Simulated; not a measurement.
# HgSe: pressure 22.5 GPa

Take HgSe in the zinc blende structure (space group F-43m, No. 216; a = 6.063 Å) as the base.

Now apply this change: a hydrostatic pressure of 22.5 GPa.

All numbers come from LDA (PAW, spin-orbit coupling left out). Settings: 9×9×9 k-points, 0.05 eV Fermi–Dirac smearing.

The volume per atom decreases by 5.57 Å³ (27.86 Å³ → 22.29 Å³) and the density grows by 2.08 g/cm³ to 10.41 g/cm³. The lattice parameter a decreases by 0.434 Å to 5.629 Å and the enthalpy H = E + PV relative to the base's energy is +3.44 eV/atom. The band gap stays zero.

Final structure:

```
CELL_PARAMETERS angstrom
      0.00000     2.81432     2.81432
      2.81432     0.00000     2.81432
      2.81432     2.81432     0.00000
ATOMIC_POSITIONS crystal
  Hg 0.00000 0.00000 0.00000
  Se 0.25000 0.25000 0.25000
```

Cost of the whole job for the changed cell (relaxation, final SCF and bands): very roughly 13 core-seconds.

The mesh was chosen for an insulator and is coarse for the gapless case. Spin-orbit coupling, missing from the scalar runs, can matter with Hg. Load acts through the strain it causes; cell and atoms are relaxed under it. No phonon test of stability was made. Tetrahedral semiconductors of this kind turn to denser phases somewhere between about 1 and 50 GPa; those were not computed. HgSe leaves zinc blende well below 22.5 GPa, so the compressed cell here is hypothetical. The final runs are not spin-polarised. At ambient pressure, zinc blende HgSe is a real zero-gap semimetal with an inverted band order, so the base's zero gap is no mere error of the functional.
